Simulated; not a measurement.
**How the equilibrium lattice constant a of fluorite SrF2 moves with the method**

No measured value is used here.

```tsv
level (code)	value (Å)
LDA	[?]
PBE	5.857
PBE-D4	5.827
LC-ωPBE	5.820
Hartree–Fock	5.878
```

### Question
What belongs in the gaps?

### Answer

- LDA, value (Å): 5.663

Cutoffs and k meshes differ between the levels. The program's density-functional and Hartree–Fock values are scalar-relativistic unless marked +SOC, with PAW data made under PBE.
